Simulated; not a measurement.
## Effect of x(La) = 0.25, 8 atoms, P2_1/m (arrangement A) on Sc

The reference is Sc in the hcp (Mg type) structure (space group P6_3/mmc, No. 194; a = 3.329 Å, c = 5.192 Å).

The other end (x = 1) is La in the same hcp structure, not its double-hcp ground state (space group P6_3/mmc, No. 194): 38.02 Å³/atom, gap zero.

Modification: a fraction x = 0.25 of the Sc sites is given to La, ordered in a cell of 8 atoms (starting symmetry P2_1/m) and fully relaxed.

Computed with Kohn–Sham DFT with the r2SCAN functional, run with PAW and 500 eV plane waves, no SOC. Settings: 8×13×5 k-points, 0.05 eV Fermi–Dirac smearing, for the changed cell.

The volume per atom grows by 2.675 Å³ (24.92 Å³ → 27.60 Å³) and the shortest interatomic distance drops by 8.0 pm (323.0 pm → 315.0 pm). The band gap remains zero and the mixing energy comes out as +0.05 eV/atom (to 0.01 eV only: unlike meshes or grids). The deviation of the volume from the linear (Vegard-type) interpolation amounts to -2.1 %.

Each cell is one ordered arrangement of few atoms, which overstates ordering effects compared with a random alloy. No phonon test of stability was made. All final runs are without spin polarisation. LaSc3 has a high density of states at the Fermi level and may be magnetic at this level.
